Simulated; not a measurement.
Computed paths: interstitial Li in orthorhombic CsSnBr3, charge state +1

System: interstitial Li in orthorhombic CsSnBr3 (charge state +1). These are PBE, PAW (plane waves to 420 eV) values and carry that method's errors.

80-site cell at the relaxed PBE lattice, one k-point at (0.250, 0.250, 0.250), smearing 0.01 eV, spin-restricted, no finite-size correction. No zero-point or tunnelling terms. Spin-orbit coupling is left out. The charge state is imposed; whether it is stable for some Fermi level was not computed. Sites that were not tried may lie lower.

Barriers: single points on a 2×2×2 k-point mesh shifted by half a step at the bands' geometries.

```json
[
 {"Route": "several atoms move together, Li the farthest", "Start site over the lowest site run (eV)": "0.00", "Hop (Å)": "2.79", "Forward barrier (eV)": "0.17", "Backward barrier (eV)": "0.11", "Neighbours at the start": "Br at 2.53, 2 Br at 2.55, Br at 2.65; Sn at 3.21 Å", "Neighbours at the saddle": "Br at 2.45, Br at 2.55, Br at 2.58 Å", "Saddle order": "not checked", "Forward, on the band's own sampling (eV)": "0.18"},
 {"Route": "several atoms move together, Li the farthest", "Start site over the lowest site run (eV)": "0.06", "Hop (Å)": "2.95", "Forward barrier (eV)": "0.14", "Backward barrier (eV)": "0.08", "Neighbours at the start": "2 Br at 2.41, Br at 2.42 Å", "Neighbours at the saddle": "Br at 2.45, Br at 2.59, Br at 2.62, Br at 2.91 Å", "Saddle order": "not checked", "Forward, on the band's own sampling (eV)": "0.15"}
]
```

Paths come from CI-NEB runs.   A further band (several atoms move together, Li the farthest, 2.85 Å) gave 0.19 eV forward on its own sampling, 0.19 eV above the lowest site run, but it passes through another well, so it is not taken as a result.

The whole set of runs took about 22 core-hours (a rough figure).
